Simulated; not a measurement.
Start of a relaxation of hexagonal WC (1 0 0) on tetragonal BaTiO3 (0 0 1) (film strained to the substrate, started from cuts of the bulks and a machine-learned relaxation; slabs Ba4Ti4O12 and W8C8, which can lie off the formulas), prepared with a machine-learned potential:

```yaml
crystal:
  lattice:
    - [3.98572, 0.00000, -0.00502]
    - [0.00000, 3.98572, 0.00329]
    - [0.62837, -1.96957, 29.20353]
  atoms:
    - { symbol: Ba, position: [0.98386, 0.02464, 0.04866] }
    - { symbol: Ti, position: [0.47560, 0.55877, 0.12128] }
    - { symbol: O, position: [0.48103, 0.53255, 0.05932] }
    - { symbol: O, position: [0.47187, 0.06777, 0.12717] }
    - { symbol: O, position: [0.97082, 0.56685, 0.12716] }
    - { symbol: Ba, position: [0.96521, 0.09872, 0.19525] }
    - { symbol: Ti, position: [0.46128, 0.63368, 0.26515] }
    - { symbol: O, position: [0.46091, 0.60328, 0.20229] }
    - { symbol: O, position: [0.44679, 0.13715, 0.27144] }
    - { symbol: O, position: [0.94394, 0.63735, 0.27142] }
    - { symbol: Ba, position: [0.94329, 0.17050, 0.33917] }
    - { symbol: Ti, position: [0.43819, 0.70829, 0.40896] }
    - { symbol: O, position: [0.43701, 0.67232, 0.34601] }
    - { symbol: O, position: [0.42046, 0.20091, 0.41547] }
    - { symbol: O, position: [0.91776, 0.70229, 0.41550] }
    - { symbol: Ba, position: [0.92196, 0.24389, 0.48384] }
    - { symbol: Ti, position: [0.42216, 0.78811, 0.55163] }
    - { symbol: O, position: [0.41154, 0.73807, 0.48856] }
    - { symbol: O, position: [0.38852, 0.25429, 0.55702] }
    - { symbol: O, position: [0.88478, 0.75789, 0.55701] }
    - { symbol: W, position: [0.18172, 0.12058, 0.66278] }
    - { symbol: W, position: [0.67964, 0.62269, 0.66282] }
    - { symbol: C, position: [0.17618, 0.63275, 0.68729] }
    - { symbol: C, position: [0.67772, 0.13437, 0.68736] }
    - { symbol: W, position: [0.41745, 0.41282, 0.74775] }
    - { symbol: W, position: [0.91754, 0.91281, 0.74775] }
    - { symbol: C, position: [0.41285, 0.92743, 0.77773] }
    - { symbol: C, position: [0.91296, 0.42739, 0.77773] }
    - { symbol: W, position: [0.65386, 0.70672, 0.83761] }
    - { symbol: W, position: [0.15382, 0.20665, 0.83763] }
    - { symbol: C, position: [0.64871, 0.22184, 0.86695] }
    - { symbol: C, position: [0.15021, 0.72019, 0.86705] }
    - { symbol: W, position: [0.88894, 0.00140, 0.92776] }
    - { symbol: W, position: [0.39173, 0.50244, 0.92883] }
    - { symbol: C, position: [0.89156, 0.51390, 0.95618] }
    - { symbol: C, position: [0.38610, 0.01442, 0.95609] }
```

Level of theory: PBE (plane waves to 420 eV, PAW). Scalar-relativistic, without spin–orbit coupling; the runs are not spin-polarised. Its k-point mesh 8×8×1, Fermi–Dirac width 0.05 eV.

Held fixed: cell quantities a, b, gamma; free forces relaxed under 0.04 eV/Å.

Task: What does it relax into, and how much energy is released?

Result: The energy falls by 3.064 eV, and the end has space group P1.

```yaml
crystal:
  lattice:
    - [3.98562, -0.00031, 0.02808]
    - [-0.00020, 3.98509, 0.07103]
    - [0.86994, -1.47222, 28.36225]
  atoms:
    - { symbol: Ba, position: [0.96325, 0.06039, 0.04541] }
    - { symbol: Ti, position: [0.44418, 0.57938, 0.11904] }
    - { symbol: O, position: [0.45398, 0.55790, 0.05627] }
    - { symbol: O, position: [0.43175, 0.07008, 0.12640] }
    - { symbol: O, position: [0.93091, 0.57089, 0.12644] }
    - { symbol: Ba, position: [0.91854, 0.08965, 0.19592] }
    - { symbol: Ti, position: [0.40483, 0.60111, 0.26881] }
    - { symbol: O, position: [0.41018, 0.59424, 0.20528] }
    - { symbol: O, position: [0.38244, 0.12048, 0.27670] }
    - { symbol: O, position: [0.87989, 0.61857, 0.27678] }
    - { symbol: Ba, position: [0.87211, 0.13124, 0.34555] }
    - { symbol: Ti, position: [0.35710, 0.65490, 0.41859] }
    - { symbol: O, position: [0.36342, 0.63116, 0.35489] }
    - { symbol: O, position: [0.33724, 0.13956, 0.42625] }
    - { symbol: O, position: [0.83533, 0.64132, 0.42624] }
    - { symbol: Ba, position: [0.82489, 0.16247, 0.49387] }
    - { symbol: Ti, position: [0.30279, 0.67863, 0.56903] }
    - { symbol: O, position: [0.32030, 0.66301, 0.50360] }
    - { symbol: O, position: [0.30034, 0.18030, 0.57628] }
    - { symbol: O, position: [0.80067, 0.68020, 0.57628] }
    - { symbol: W, position: [0.28159, 0.19792, 0.64947] }
    - { symbol: W, position: [0.78107, 0.69837, 0.64947] }
    - { symbol: C, position: [0.27283, 0.70550, 0.68066] }
    - { symbol: C, position: [0.77368, 0.20515, 0.67827] }
    - { symbol: W, position: [0.50606, 0.47111, 0.73971] }
    - { symbol: W, position: [0.00844, 0.96874, 0.73970] }
    - { symbol: C, position: [0.49892, 0.97733, 0.77031] }
    - { symbol: C, position: [0.99903, 0.47742, 0.77031] }
    - { symbol: W, position: [0.73271, 0.74186, 0.83026] }
    - { symbol: W, position: [0.23276, 0.24195, 0.83026] }
    - { symbol: C, position: [0.72408, 0.24946, 0.86065] }
    - { symbol: C, position: [0.22489, 0.74858, 0.86064] }
    - { symbol: W, position: [0.95732, 0.01333, 0.92073] }
    - { symbol: W, position: [0.45749, 0.51372, 0.92133] }
    - { symbol: C, position: [0.95186, 0.51987, 0.94610] }
    - { symbol: C, position: [0.45110, 0.01994, 0.94611] }
```
